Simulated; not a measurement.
Subject: the formation energy of Cu2Se (anti-fluorite, Fm-3m) from the elements. Reaction: Se (P3₁21) + 2 Cu (fcc) → Cu2Se (anti-fluorite). The sign is products less reactants. The value is per atom of the solid.

Cu2Se (anti-fluorite, Fm-3m), 3 atoms in the cell; this is a cell whose start was taken from, or built on, an entry of a structure database, and that this text hasn't matched to a measured one; spin state with PBE: run without spin, k-point mesh 10×10×10 on the run's own vectors.
```
CELL_PARAMETERS angstrom
      0.00000     2.86427     2.86427
      2.86427     0.00000     2.86427
      2.86427     2.86427     0.00000
ATOMIC_POSITIONS crystal
  Cu 0.25000 0.25000 0.25000
  Cu 0.75000 0.75000 0.75000
  Se 0.00000 0.00000 0.00000
```

Se (P3₁21), 3 atoms in the cell, k-point mesh 12×12×8 on the run's own vectors. Conventional cell: a = b = 4.0658 Å, c = 5.1310 Å, α = β = 90.00°, γ = 120.00°.

Cu (fcc, Fm-3m), 1 atom in the cell; spin state with PBE: run without spin, k-point mesh 28×28×28 on the run's own vectors. Conventional cell: a = 3.5631 Å, b = 3.5631 Å, c = 3.5631 Å, α = 90.00°, β = 90.00°, γ = 90.00°.

Computed with an electronic-structure code (plane waves, PAW), the program's default PAW set, cutoff 420 eV. The structures are at rest with PBE+D3(BJ); other levels are single points on them. Neutral cells; Fermi-Dirac smearing of at most 0.10 eV in the solids, energies taken to zero width. The lattices are those relaxed with PBE+D3(BJ), so at other levels the solids can be strained, which adds to the spread. A dispersion term (D3(BJ), or D4 for r2SCAN) was computed beside these levels and is taken off wherever the name lacks it. Nuclei at rest; no vibrational terms. The d electrons get no Hubbard U.

**Question.** Predict the value from PBE.

**Answer.** 0.02 eV/atom, for Se (P3₁21) + 2 Cu (fcc) → Cu2Se (anti-fluorite).

**Question.** What do the other levels give, and how wide is the spread?

**Answer.** 
| Level | value (eV/atom) | less PBE |
|---|---|---|
| PBE+D3(BJ) | 0.07 | 0.05 |

The levels shown span 0.05 eV/atom, from PBE (0.02) to PBE+D3(BJ) (0.07).

The program is a quantum-chemistry and plane-wave code.
